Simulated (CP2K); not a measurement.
CP2K 2026.2, DFT, PBE, Gaussian and plane waves, DZVP-MOLOPT bases, GTH-PBE potentials: SrZrN2 (from the phase in space group 166, mp-9382), 4 atoms. Basis and mesh were picked for this test and aren't claimed converged.

```
Item                                                                                                    Value
--------------------------------  ---------------------------------------------------------------------------
cell                                                                    6.23, 6.23, 6.23 Å; 31.4, 31.4, 31.4°
task                                                                                                      scf
basis                             N=DZVP-MOLOPT-SR-GTH-q5 Sr=DZVP-MOLOPT-SR-GTH-q10 Zr=DZVP-MOLOPT-SR-GTH-q12
GLOBAL/RUN_TYPE                                                                                  ENERGY_FORCE
GLOBAL/PRINT_LEVEL                                                                                        LOW
QS/METHOD                                                                                                 GPW
QS/EPS_DEFAULT                                                                                          1e-12
MGRID/CUTOFF                                                                                           400 Ry
MGRID/REL_CUTOFF                                                                                        50 Ry
SCF/SCF_GUESS                                                                                          ATOMIC
SCF/EPS_SCF                                                                                             1e-06
SCF/MAX_SCF                                                                                               150
SCF/DIAGONALIZATION/ALGORITHM                                                                        STANDARD
SCF/ADDED_MOS                                                                                               6
SCF/SMEAR/METHOD                                                                                  FERMI_DIRAC
SCF/SMEAR/ELECTRONIC_TEMPERATURE                                                                      [K] 300
KPOINTS/SCHEME                                                                           MONKHORST-PACK 6 6 6
KPOINTS/GAMMA_CENTERED                                                                                      T
GLOBAL/PREFERRED_DIAG_LIBRARY                                                                  ELPA (default)
MGRID/NGRIDS                                                                                      4 (default)
basis functions                                                                                            66
```

Settings of this run: SCF/MIXING/METHOD = KERKER_MIXING, SCF/MIXING/ALPHA = 0.4, SCF/MIXING/NBUFFER = 8, SCF/MIXING/NSKIP = 0, SCF/MIXING/BETA = 0.5; 2 ranks.

```tsv
step	method	convergence	change of energy (Ha)
1	NoMix/Diag.	1.92448642	-9.87E+01
2	Kerker/Diag.	0.56178925	2.29E+00
3	Kerker/Diag.	0.18918403	-2.26E+00
4	Kerker/Diag.	0.08991637	7.41E-01
5	Kerker/Diag.	0.03980633	-2.48E-01
6	Kerker/Diag.	0.01794669	1.83E-01
7	Kerker/Diag.	0.00813824	-4.06E-02
8	Kerker/Diag.	0.00362408	4.06E-02
9	Kerker/Diag.	0.00165207	-6.34E-03
10	Kerker/Diag.	0.00074953	9.15E-03
11	Kerker/Diag.	0.00033604	-7.57E-04
12	Kerker/Diag.	0.00016014	2.16E-03
13	Kerker/Diag.	0.00013028	2.39E-05
14	Kerker/Diag.	0.00007170	5.44E-04
15	Kerker/Diag.	0.00005279	6.94E-05
16	Kerker/Diag.	0.00003154	1.50E-04
17	Kerker/Diag.	0.00002166	3.87E-05
18	Kerker/Diag.	0.00001346	4.59E-05
19	Kerker/Diag.	0.00000894	1.75E-05
20	Kerker/Diag.	0.00000566	1.54E-05
21	Kerker/Diag.	0.00000371	7.46E-06
22	Kerker/Diag.	0.00000237	5.62E-06
23	Kerker/Diag.	0.00000154	3.11E-06
24	Kerker/Diag.	0.00000099	2.16E-06
```

It converged after 24 SCF steps.

The cycle is slow. Which setting should be changed?

This is not unique; one that fits is SCF/MIXING/METHOD = BROYDEN_MIXING (13 SCF steps), all else kept. The first change moves the result by: energy under 0.001 meV/atom, forces (largest component) 0.0042 meV/Å. Counts are of single runs.
